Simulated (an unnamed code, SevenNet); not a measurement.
# Formation enthalpy of PtGe2 (Pnnm, No. 58; start mp-1543) at several levels of theory

No measured value is used here.

```tsv
level (code)	value (eV/atom)
SevenNet-0 (SevenNet)	-0.371
LDA (unnamed code)	-0.385
PBE (unnamed code)	(withheld)
PBEsol (unnamed code)	-0.382
PBE-D3(BJ) (unnamed code)	-0.354
```

Fill in the missing entries.


- PBE (unnamed code), value (eV/atom): -0.340

Density-functional levels without +SOC have no spin–orbit coupling, which shifts binding energies of heavy elements. SevenNet-0, LDA, PBE, PBEsol, PBE-D3(BJ): the relaxation could not lower the start's symmetry, so the cell can be a saddle point above a distorted one. Each level is taken at its own relaxed cell. The unnamed code's density-functional and Hartree–Fock values are scalar-relativistic unless marked +SOC, with PAW data made under PBE.

Machine-learned potentials (SevenNet-0) are trained on DFT data, which may include these solids.

A start named mp-… is a Materials Project structure, which can be a computed phase never made.
